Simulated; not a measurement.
**Ga(P,Sb): Ga16P13Sb3**

A 32-atom cell of Ga(P,Sb) started in the zinc blende structure, site fractions P 0.812, Sb 0.188, short-range order -0.09 among the nearest mixed sites of the first mixed sublattice (0 is random, a negative value favours unlike neighbours), space group C2 at the end.

The mixing enthalpy is taken against the end members in the zinc blende type, relaxed in the same cell and mesh.

Method: PBE (plane waves to 420 eV, PAW). Scalar-relativistic, without spin–orbit coupling; with elements this heavy it can move edges by tenths of an eV. Its k-point mesh 3×3×3, Fermi–Dirac width 0.01 eV.

The volume per atom is 22.36 Å³ and the Ga–P bonds (within 1.22 times the sum of covalent radii) comes out as 2.406 Å on average, from 2.370 to 2.456 (52). The Ga–Sb bonds (within 1.22 times the sum of covalent radii) is 2.604 Å on average, from 2.589 to 2.616 (12). The mixing enthalpy per site of the mixed sublattice comes out as 75 meV, the departure of the mean lattice parameter from Vegard's line comes out as under 0.15 %, inside the noise of the relaxations and the PBE gap over the mesh and listed points off it comes out as 0.75 eV.

```
CELL_PARAMETERS angstrom
     -5.63425     5.63707     5.62961
      5.63425    -5.63965     5.63220
      5.63425     5.63965    -5.63220
ATOMIC_POSITIONS crystal
  Ga 0.00348 0.26907 0.75141
  Ga 0.02063 0.50200 0.49780
  Ga 0.00099 0.74707 0.25404
  Ga 0.26668 0.99986 0.74710
  Ga 0.99432 0.99576 0.01396
  Ga 0.23332 0.23042 0.48318
  Ga 0.24547 0.49809 0.24723
  Ga 0.50568 0.76963 0.75144
  Ga 0.25453 0.75176 0.00262
  Ga 0.49901 0.00306 0.49608
  Ga 0.47937 0.22717 0.23137
  Ga 0.76992 0.50219 0.77203
  Ga 0.49652 0.49793 0.01558
  Ga 0.73008 0.75211 0.48227
  Ga 0.74544 0.00047 0.24838
  Ga 0.75456 0.25295 0.00503
  P  0.25000 0.50518 0.00518
  P  0.25706 0.75295 0.75253
  P  0.25000 0.99484 0.49484
  P  0.50229 0.24699 0.00043
  P  0.24294 0.24548 0.24590
  Sb 0.49759 0.49985 0.75137
  P  0.49042 0.75343 0.49373
  P  0.75000 0.00582 0.00582
  P  0.49759 0.99534 0.24735
  P  0.75143 0.24764 0.75341
  Sb 0.75000 0.49597 0.49597
  P  0.00958 0.75331 0.01301
  P  0.74857 0.75199 0.24622
  Sb 0.00241 0.00378 0.75226
  P  0.99771 0.24814 0.49470
  P  0.00241 0.49976 0.24776
```
